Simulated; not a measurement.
Tunnelling through a barrier is set by its complex band structure: the current falls as exp(−2κd) with the smallest κ.

Input:

```xyz
2
Lattice="3.3312 0.0000 0.0000 0.0000 3.3312 0.0000 1.6656 -1.6656 2.3555" Properties=species:S:1:pos:R:3 pbc="T T T"
Ca     0.0000     0.0000     0.0000
O      1.6656     1.6656     0.0000
```

Space group of this cell: Fm-3m, rock salt. The cell is strained (all lengths scaled by 0.98); by r2SCAN its mean pressure is 6.9 GPa.

Transport runs along the normal of the first two printed cell vectors, the (001) plane of the conventional cell.

No gap correction and no spin-orbit coupling; mid-gap values are interpolated between computed energies.

Question: Compute, with r2SCAN run with an electronic-structure code, the band gap and the smallest decay constant κ at mid-gap.

Answer: Gap 4.18 eV on a 12×12×12 mesh; κ = 0.327 1/Å, at the zone centre.
